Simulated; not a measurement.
# Several settings converged on a (100) slab of NiSb (cut from a parent of space group no. 194; 12 atoms in the cell)

```xyz
12
Lattice="3.9182 0.0000 0.0000 0.0000 5.1146 0.0000 0.0000 0.0000 23.0487" Properties=species:S:1:pos:R:3 pbc="T T T"
Ni     1.9591     0.0000     8.1311
Ni     1.9591     2.5573     8.1311
Sb     0.0000     3.8360     7.0000
Sb     0.0000     1.2787     9.2622
Ni     0.0000     0.0000    11.5244
Ni     0.0000     2.5573    11.5244
Sb     1.9591     3.8360    10.3933
Sb     1.9591     1.2787    12.6555
Ni     1.9591     0.0000    14.9176
Ni     1.9591     2.5573    14.9176
Sb     0.0000     3.8360    13.7866
Sb     0.0000     1.2787    16.0487
```

Base method: PBE (plane waves, PAW).

Base settings: basis.ecutwfc = 420 eV; kpoints.mp_grid.grid = 4 3 1; hamiltonian.xc = pbe; hamiltonian.pseudopotentials = {kind: paw} (the program's default PAW files); scf.occupations.method = gaussian; scf.occupations.width = 0.1 eV.

The count of work is k-points × plane waves × bands × iterations; it is no time. Core times come from one kind of shared machine, to one figure; runs under 30 s give none.

**The vacuum**

The mesh stays at the base's, so the ladder's end is converged at best in this setting alone.

Only quantities that move along the ladder and can be compared are tabulated.

| vacuum between outermost atoms (Å) | free energy less the last step's (meV/atom) | largest difference of a force vector from the last step's (eV/Å) | count of work / last |
|---|---|---|---|
| 3.0 | -22.10 | 0.376 | 0.34 |
| 4.0 | -4.30 | 0.102 | 0.37 |
| 5.0 | -0.47 | 0.019 | 0.36 |
| 6.0 | 0.03 | 0.006 | 0.39 |
| 7.0 | 0.06 | 0.002 | 0.41 |
| 8.0 | 0.03 | 0.001 | 0.44 |
| 10.0 | 0.00 | 0.000 | 0.49 |
| 12.0 | -0.01 | 0.000 | 0.54 |
| 14.0 | 0.00 | 0.000 | 0.59 |
| 17.0 | 0.00 | 0.000 | 0.67 |
| 20.0 | 0.00 | 0.000 | 0.74 |
| 25.0 | 0.00 | 0.000 | 0.87 |
| 30.0 | 0.00 | 0.000 | 1.0 |

Smallest vacuum between outermost atoms (Å) that holds the free energy within 1 meV/atom of the last step, with all finer ones: 5.0, at 0.36 of the last step's count of work; the step before is off by 4.3 meV/atom.

Smallest vacuum between outermost atoms (Å) that holds the forces within 0.02 eV/Å of the last step, with all finer ones: 5.0, at 0.36 of the last step's count of work; the step before is off by 0.10 eV/Å.

**The k-point mesh**

Only quantities that move along the ladder and can be compared are tabulated.

| kpoints.mp_grid.grid | free energy less the last step's (meV/atom) | largest difference of a force vector from the last step's (eV/Å) | count of work / last | core time / last (rough) |
|---|---|---|---|---|
| 2 2 1 | -34.25 | 0.402 | 0.031 | – |
| 3 2 1 | -20.94 | 0.293 | 0.028 | – |
| 4 3 1 | -2.00 | 0.091 | 0.042 | – |
| 5 4 1 | 2.93 | 0.065 | 0.069 | – |
| 6 5 1 | -1.54 | 0.032 | 0.093 | 0.09 |
| 7 6 1 | 0.11 | 0.024 | 0.12 | 0.1 |
| 8 7 1 | 0.52 | 0.030 | 0.14 | 0.1 |
| 10 8 1 | -0.14 | 0.030 | 0.23 | 0.2 |
| 12 9 1 | 0.29 | 0.016 | 0.24 | 0.2 |
| 14 10 1 | 0.03 | 0.010 | 0.37 | 0.2 |
| 16 12 1 | 0.12 | 0.006 | 0.49 | 0.5 |
| 18 14 1 | 0.01 | 0.004 | 0.62 | 0.4 |
| 22 17 1 | 0.00 | 0.000 | 1.0 | 1 |

Coarsest kpoints.mp_grid.grid that holds the free energy within 5 meV/atom of the last step, with all finer ones: 4 3 1, at 0.042 of the last step's count of work; the step before is off by 21 meV/atom.

**The plane-wave cutoff**

The mesh stays at the base's, so the ladder's end is converged at best in this setting alone.

Only quantities that move along the ladder and can be compared are tabulated.

```tsv
basis.ecutwfc	free energy less the last step's (meV/atom)	largest difference of a force vector from the last step's (eV/Å)	count of work / last
210 eV	8583.62	0.230	0.15
250 eV	1803.34	0.074	0.18
295 eV	244.48	0.069	0.23
355 eV	9.37	0.007	0.27
420 eV	2.40	0.002	0.36
505 eV	0.56	0.001	0.47
630 eV	0.23	0.000	0.72
840 eV	0.00	0.000	1.0
```

Coarsest basis.ecutwfc that holds the forces within 0.005 eV/Å of the last step, with all finer ones: 420 eV, at 0.36 of the last step's count of work; the step before is off by 0.007 eV/Å.

Coarsest basis.ecutwfc that holds the free energy within 2 meV/atom of the last step, with all finer ones: 505 eV; the step before is off by 2.4 meV/atom.

On the base run: the starting cell has typed, rounded lattice constants, without a prior relaxation at this level. The slab is cut from that crystal, and its faces are unrelaxed. Its lattice was rescaled by up to half a per cent. Spin polarisation is off. Without a gap this mesh is coarse (it stands for a supercell whose shortest in-plane vector is 15 Å).

Left out of this page: 1 run of the series outside the window shown, repeating another row's setting, or not comparable.

Keys are those of the program.
